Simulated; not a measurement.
An input (PBEsol (PAW, scalar-relativistic without spin-orbit coupling)):

Input:
```yaml
crystal:
  lattice:
    - [-4.0692028369, 4.0692028369, 2.8916463263]
    - [4.0692028369, -4.0692028369, 2.8916463263]
    - [4.0692028369, 4.0692028369, -2.8916463263]
  atoms:
    - { symbol: Cd, position: [0.75, 0.25, 0.5] }
    - { symbol: Cd, position: [0, 0, 0] }
    - { symbol: Ge, position: [0.25, 0.75, 0.5] }
    - { symbol: Ge, position: [0.5, 0.5, 0] }
    - { symbol: In, position: [0.1612148253, 0.125, 0.5362148253] }
    - { symbol: In, position: [0.5887851747, 0.625, 0.4637851747] }
    - { symbol: In, position: [0.375, 0.8387851747, 0.9637851747] }
    - { symbol: In, position: [0.875, 0.4112148253, 0.0362148253] }
basis: { ecutwfc: 420, ecutrho_ratio: 4, xc_grid: 2, fft_grid_basis: typed }
kpoints: { mp_grid: { grid: [10, 10, 10] } }
hamiltonian:
  xc: pbesol
  dispersion: none
  pseudopotentials: { kind: paw }
scf: { occupations: { method: fermi_dirac, width: 0.05 }, convergence: { dr2_threshold: 0.0000000008 } }
output: { forces: true, stress: true }
checkpoint: { write: state.ck, write_every: 1000 }
```

Which symmetry and how many k-points will the program report, and about how many plane waves at Γ?

Space group I-42d (ITA 122) with 8 operations, k-points 102 of 1000, and 3717 plane waves at Γ.

Whether these cells are dynamically stable was not tested. All final runs are without spin polarisation. The cell was made from CdGeAs2 by this change: As → In; the result is a hypothetical phase, not in the database extracts checked. CdIn2Ge changed shape or symmetry markedly on relaxing and may have left the parent's structure type.
